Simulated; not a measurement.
A user runs the program on a (001) slab of ZnCu2SnSe4 (cut from a parent of space group no. 82; 16 atoms in the cell) and asks whether the run is sound. The aim is a self-consistent single point with DFT, PBE, plane waves, PAW files.

Cell that was meant: a = 5.6847 Å, b = 5.6847 Å, c = 21.9876 Å, α = 90.00°, β = 90.00°, γ = 90.00°.

Part of the input:

Input:
```yaml
  pseudopotentials:
    paw: { folder: ./paw }
    kind: paw
efield:
  axis: 1
  dipole_correction: true
scf:
  occupations:
    method: cold
[...]
output:
  forces: true
  eigenvalues: true
```

Output, abridged:

```
WARN basis.ecutwfc = 420 eV, the default
WARN dft: RAYON_NUM_THREADS=1 ignored (pool sized by the plan → 1); use --threads N
   [... lines left out ...]
Bands: 154, of which v1, the nominal top of the filled ones, is band 128 counted from 1 (127 counted from 0)
Symmetry: 1 space group operations
k-points: 10 of 16 (time reversal used)
Initial density: superposition of atomic densities (neutral atoms: chi_scale 0, normalization atom)
Initial wavefunctions: pseudopotential atomic-orbital guess
Eigensolver: davidson
Functional: x = pbe(κ = 0.804, μ = 0.2195149727645171), c = pbe(β = 0.06672455060314922)
SCF iter   1: F=—  HF=-88947.550913 eV  |F-HF|=—  |Δ(HF+E_count)|=         —  Δρ=8.71e-2  dr2=5.78e1  ethr=3.10e-3  p=-1.269 e·Å  D=-3.23e-1 V/Å  ΔV_dip=1.84 eV  dr2_dipole=3.90e-1  V_vac-E_F(+/−)=1.80/-0.53 eV  ⟨swp⟩=7.4  Hψ=6185  notcnv=0  defer=55
all-band conjugate gradients solve this SCF's bands
efield: sawtooth ramp at fractional position 0.8333 (placed from the atoms, in the widest stretch of the axis that holds none …
   [... lines left out ...]
WARN: efield: at this solve's end the planar-averaged density reaches 6.98e-1 e/Å³ inside the ramp window [0.6573, 0.1092] (bound 1e-5 e/Å³) …
SCF 1 converged in 18 iterations: F = -88941.497417 eV  dr2 = 6.07e-8
the forces of this run sum to 3.113e1 eV/Å along one axis, over √16 times 1.000e-2 eV/Å (the walk's relax.f_tol, or that key's default on a run that moves no …
Stability not checked (fill_not_monotonic)
Free energy (F): -88941.497417 eV
Internal energy: -88941.513857 eV  (E = F + TS)
E sigma→0 (E₀):  -88941.502897 eV
Entropy (-TS):   0.016440 eV (1.028 meV/atom)
Fermi energy:    1.969825 eV
   [... lines left out ...]
Levels:          The Fermi level and band energies are counted from a zero that moves with the ramp; work functions are not
   [... lines left out ...]
  atom  11  Se     2.25767091    -0.07730717     0.20381631
  atom  12  Se     0.09825213     0.18728148     0.34101259
  atom  13  Se     4.65167975     0.19790745     0.33813824
  atom  14  Se     0.24777561    -0.29711946     0.29692226
  atom  15  Se    -0.27961518    -0.25201439     0.30367013
  atom  16  Se     2.67370136     0.30586370     0.29280618
```

Task: Can these results be used? Check the input.

Result: The run is not sound. The fault is a dipole correction along a periodic direction. The correction puts a jump of the potential into the vacuum, so its axis must be the surface normal. To fix it, set the axis across the vacuum. The run converged in 18 iterations without an error; against the sound input the free energy goes up by 17.4 meV/atom and the largest force goes from 1.121 to 5.187 eV/Å.

An input that runs soundly differs in these lines (not the only fix; some lines may just follow from the change or write a value another way):
```diff
-efield:
-  axis: 1
-  dipole_correction: true
+  stress: true
```

With that input, the run converged in 20 iterations: free energy E − TS (on the zero of these files) -88941.7754 eV; Fermi level (on the code's own zero) 1.95 eV; pressure averaged over the cell with its vacuum 0.21 GPa; largest force (vector length) 1.121 eV/Å (DFT, PBE, plane waves, PAW files).

On the sound input: the starting cell comes from a database of computed structures (which also holds hypothetical and non-ambient phases and stackings), without a prior relaxation at this level. The slab is cut from that crystal, and its faces are unrelaxed. They also differ (Se on one side, Cu and Sn on the other), and this input has no dipole correction, so an artificial field remains across the vacuum; for work functions, keep the correction and set its axis along the surface normal. Its lattice was rescaled in the plane by a random factor within 2.5 % of one. Spin polarisation is off. Forces in this geometry exceed 1 eV/Å.
